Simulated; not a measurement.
# Response to strain in ZnGeP2

The reference is ZnGeP2 in the chalcopyrite structure (space group I-42d, No. 122; a = 5.424 Å, c = 10.710 Å). Axes: x, y, z lie along a, b, c of the conventional cell.

Strains are applied to the cell and any free atomic positions relax.

Calculations: plane-wave PAW DFT at the PBEsol level (unnamed code 420 eV), no spin-orbit coupling.

Notes on the quantities. pressure: mean of the normal stresses, compression positive; energy relative to the base: free energy F.

| case | electron mass | pressure | energy relative to the base | band gap | smallest direct gap |
|---|---|---|---|---|---|
| base | – | 0.00 GPa | 0 meV/atom | 1.07 eV | 1.24 eV |
| uniaxial strain ε_xx = −3.00 % | 0.79 mₑ along x, 0.25 mₑ across (off the special points) | 2.70 GPa | +7.4 meV/atom | 0.85 eV | 1.19 eV |
| uniaxial strain ε_xx = −2.25 % | 0.82 mₑ along x, 0.25 mₑ across (off the special points) | … | … | … | … |
| uniaxial strain ε_xx = −1.50 % | 0.84 mₑ along x, 0.26 mₑ across (off the special points) | 1.30 GPa | +1.8 meV/atom | 1.00 eV | 1.25 eV |
| uniaxial strain ε_xx = −0.75 % | 0.89 mₑ along x, 0.26 mₑ across (off the special points) | 0.63 GPa | +0.5 meV/atom | 1.04 eV | 1.26 eV |

**Question.** Fill in the withheld entries from the trend.

**Answer.** 
- uniaxial strain ε_xx = −2.25 %, pressure: 1.98 GPa
- uniaxial strain ε_xx = −2.25 %, energy relative to the base: +4.1 meV/atom
- uniaxial strain ε_xx = −2.25 %, band gap: 0.93 eV
- uniaxial strain ε_xx = −2.25 %, smallest direct gap: 1.22 eV

Masses are band curvatures over ±0.01 Å⁻¹ around the edge. Stability against distortions was not tested. Labels are those of the standard path for the cell's own space group.
